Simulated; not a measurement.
**BAs, response to strain**

Take BAs in the zinc blende structure (space group F-43m, No. 216; a = 4.809 Å) as the base. Axes: x, y, z lie along the cube axes.

Strains are applied to the cell and any free atomic positions relax.

The values are results of an electronic-structure code, PBE, PAW, cutoff 420 eV, no spin-orbit coupling, not measurements.

Candidates:
(a) uniaxial strain ε_zz = −1.50 %
(b) uniaxial strain ε_zz = −2.50 %
(c) uniaxial strain ε_zz = +0.50 %
(d) uniaxial strain ε_zz = −2.00 %
(e) uniaxial strain ε_zz = −1.00 %

For the base:

- Band gap: 1.21 eV

Order them by band gap, lowest first.

(b) uniaxial strain ε_zz = −2.50 % (0.80 eV), (d) uniaxial strain ε_zz = −2.00 % (0.88 eV), (a) uniaxial strain ε_zz = −1.50 % (0.97 eV), (e) uniaxial strain ε_zz = −1.00 % (1.05 eV), (c) uniaxial strain ε_zz = +0.50 % (1.18 eV)

No phonon test of stability was made.
